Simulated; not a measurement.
Consider Mg2Sn (space group Fm-3m, No. 225; a = 6.818 Å; relaxed with 0.1 eV smearing). Axes: x, y, z lie along the cube axes.

Method: PBE, PAW, 420 eV (no spin-orbit coupling), earlier PAW set.

Perturbation: the cell is stretched by 1.58 % along x with no lateral relaxation, atoms relaxed at fixed cell.

Question: Estimate the effect on the energy relative to the base and stress.

Answer: The energy increases by 1.4 meV/atom; the stress (xx, yy, zz, yz, xz, xy; compression positive) is (-1.1, -0.4, -0.4, 0.0, 0.0, 0.0) GPa.

The cells carry an imposed strain or load. Whether these cells are dynamically stable was not tested.
